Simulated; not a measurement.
Cost and result by functional for the adsorption energy of NH3 on the 1x1 (100) surface of monoclinic ZrO2 (cut with top plane 2 O), one in a 1x1 cell, started at the site 'over Zr at depth 1.1 Å', in the program (plane waves, PAW). Single points on the PBE structure, on one kind of machine; costs are rough ratios of the slab run's core time (references not counted) to the cheapest single point. r2SCAN's cost holds its higher cutoff (500 against 420 eV). Differences are taken against HSE06 for comparison alone: no measured value is at hand, so the table doesn't rank accuracy. HSE06 ran on a coarser k-mesh, which lowers its cost and may carry part of its shift.

Host crystal: monoclinic ZrO2, with a band gap (PBE, scalar-relativistic without spin-orbit coupling).

Set-up: 28 atoms, 9.4 Å thick at the start under the adsorbate (thin: gaps and levels are the slab's own); mesh 4x4x1; 0.01 eV smearing; dipole correction on; 12 atoms held, the rest relaxed; no symmetry held; no spin, no spin-orbit, no U, no dispersion correction. At the end it is bonded to Zr. In PBE it is, or lies within 0.03 eV of, the lowest of the starts that converged. These notes are the PBE run's. Adsorption energies are against NH3(g). A negative adsorption energy means that the adsorbate is more stable on the surface than in its reference.

| functional | relative cost | adsorption energy (eV) | less HSE06 (eV) |
|---|---|---|---|
| RPBE | 1 | -0.95 | 0.38 |
| r2SCAN | 2 | -1.45 | -0.13 |
| HSE06 | 20 | -1.32 | 0.00 |
| PBE (the relaxed run's value) | – | -1.24 | 0.09 |

The values span 0.51 eV, while the single points' costs differ by a factor of roughly 20. Differences are of unrounded values.

The program is an electronic-structure code.
